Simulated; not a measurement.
We look at the surface energy of the Rh(111) slab, the mean of its two faces. Reaction: 7 Rh (fcc) → cell A.

A: a slab of Rh (fcc, Fm-3m) cut along (111), 7 atoms, hexagonal cell of 2.71 Å (6.4 Å²), symmetry P-3m1, 13.2 Å thick under 16 Å of vacuum, in-plane vectors held at the crystal's; planes from bottom to top: Rh × 7; all atoms within 0.5 Å of the crystal's sites, so no reconstruction; spin state with PBE: run without spin.

The program with PAW potentials; structures come from PBE relaxations, nuclei static, no net charge. The program runs with its default PAW set. Other levels take these structures. The lattices are those relaxed with PBE, so at other levels the solids can be strained, which adds to the spread. All computed values are without a dispersion term.

Measured surface energy, not of this face alone: 2.70 J/m² (liquid surface tension extrapolated to 0 K by a phenomenological method; average over faces; as tabulated in Patra and co-workers, 2017, arXiv:1702.08515). It is no value for one ideal face, so it sets the scale and ranks no level.

**Question.** What do the levels (PBE, LDA, PBEsol, RPBE, r2SCAN) give beside the measured value?

**Answer.** 
```csv
Functional,computed (J/m²),computed less measured
PBE,2.05,-0.65
LDA,2.63,-0.07
PBEsol,2.45,-0.25
RPBE,1.81,-0.89
r2SCAN,2.28,-0.42
```

The levels span 0.82 J/m², from RPBE (1.81) to LDA (2.63).
